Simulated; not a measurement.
Consider a (111) superlattice of 8 double layers of AlAs and 4 of GaP (both in the zinc blende type), in-plane lattice that of GaAs; the cell holds Al8As8Ga4P4. Offsets are the edge of GaP less that of AlAs.

Methods: PBE (plane waves to 420 eV, PAW); HSE06 (plane waves to 420 eV, PAW). Geometries and values that name no level are of the first. Scalar-relativistic, without spin–orbit coupling; PBE gaps are too small against experiment. Its k-point mesh 9×9×1, Fermi–Dirac width 0.01 eV. HSE06 ran on meshes of its own (6×6×2); its edges and gaps are taken over the mesh and over extra points off it, mostly where PBE has its edges.

Predict its period, gap and band alignment.


| Property | Result |
|---|---|
| period | 38.92 Å |
| in-plane lattice vector | 4.063 Å |
| strain of bulk AlAs held on this lattice, in plane and along the normal | +0.31 %, then -0.16 % |
| strain of bulk GaP held on this lattice, in plane and along the normal | +4.36 %, then -1.65 % |
| PBE gap of the superlattice over the mesh and listed points off it | 0.82 eV |
| slope of the mean potential energy in AlAs | +0.4 MV/cm × e |
| slope of the mean potential energy in GaP | -1.5 MV/cm × e |
| valence offset, GaP less AlAs (PBE) | +0.17 eV |
| conduction offset, GaP less AlAs (PBE) | -0.62 eV |
| valence offset, GaP less AlAs (HSE06 edges on the PBE line-up) | +0.21 eV |
| conduction offset, GaP less AlAs (HSE06 edges on the PBE line-up) | -0.49 eV |
